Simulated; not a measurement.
Levels about the gap of amorphous W24O72 (96 atoms in a cell of 1431 Å³, 6.46 g/cm³; zone centre alone, so wide bands show as single levels with stretches between that a denser mesh fills), at the geometry that PBE relaxed, where it gives 1.4 GPa on a denser mesh. Exact exchange is cut at the faces of this small cell, which leaves a finite-size error. The participation number counts the atoms over which a state spreads; weights are charges in smoothed Voronoi cells. The levels come from a single point, so bond lengths are those of that geometry. Method of the levels: HSE06, scalar-relativistic without spin-orbit coupling. Sampling: the zone centre alone; Fermi-Dirac width 0.01 eV; collinear spin, started from moments on atoms (the moments died out). At PBE the levels at the filled edge of the gap are localised (band-tail or defect states).

Preparation: random packing, a CHGNet melt and quench, and a DFT relaxation. O atoms were pushed apart under 1.9 Å during the dynamics, to hinder bonds among them. The hot cell started wider than the set density and was brought back towards it in steps. It is the lowest in DFT energy of 4 quenches. It is a model cell: composition and starting density were chosen by hand, and all elements were melted together. No dispersion term was used. Its density started from a set value of 6.46 and ended at 6.46 g/cm³. The quench (nominally 150 K/ps over its main leg) was far faster than any real one, so the model tends to hold more defects than a real film. Values belong to this one cell and scatter from quench to quench. The volume was held where the preparation left it and the shape relaxed, at a PBE pressure of 1.4 GPa. Stress components on the final sampling reach 2.1 GPa. Cycles of charging lowered its energy after that relaxation.

| E - E(highest filled), eV | filling | spin | participation number | largest on | weight O | weight W |
|---|---|---|---|---|---|---|
| -0.28 | filled | dn | 24.5 | O, 2 neighbours | 0.96 | 0.04 |
| -0.23 | filled | dn | 22.2 | O, 1 neighbours | 0.97 | 0.03 |
| -0.23 | filled | up | 22.2 | O, 1 neighbours | 0.97 | 0.03 |
| -0.17 | filled | dn | 19.4 | O, 2 neighbours | 0.97 | 0.03 |
| -0.17 | filled | up | 19.4 | O, 2 neighbours | 0.97 | 0.03 |
| 0.00 | filled | dn | 13.8 | O, 3 neighbours | 0.98 | 0.02 |
| 0.00 | filled | up | 13.8 | O, 3 neighbours | 0.98 | 0.02 |
| 3.17 | empty | dn | 14.4 | W, 6 neighbours | 0.37 | 0.63 |
| 3.17 | empty | up | 14.4 | W, 6 neighbours | 0.37 | 0.63 |
| 3.56 | empty | dn | 13.8 | W, 6 neighbours | 0.38 | 0.62 |
| 3.56 | empty | up | 13.8 | W, 6 neighbours | 0.38 | 0.62 |
| 3.68 | empty | dn | 32.3 | W, 6 neighbours | 0.38 | 0.62 |
| 3.68 | empty | up | 32.3 | W, 6 neighbours | 0.38 | 0.62 |
| 3.82 | empty | up | 31.3 | W, 6 neighbours | 0.39 | 0.61 |

Both spins have the same levels; the list merely ends before the partners of its first and last rows. Most localised among these are the filled level at 0.00 eV and the empty one at 3.56 eV, equal to the digits shown. The filled one is largest on an O atom, which has 3 neighbours (W 1.90 Å, W 2.21 Å, W 2.33 Å).
